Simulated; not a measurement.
## The (100) surface of fcc Rh in its 1x1 cell

All values below come from PBE (plane waves to 420 eV, PAW).

Set-up: 4 atoms, 5.7 Å thick at the start (thin: gaps and levels are the slab's own); mesh 10x10x1; 0.1 eV smearing; dipole correction on; all atoms relaxed; held to the start's symmetry, so lower structures may exist; no spin, no spin-orbit, no U.

* **work function of the top face**: 5.08 eV
* **energy released by relaxation**: 0.032 eV
* **cost**: roughly 80 core-seconds
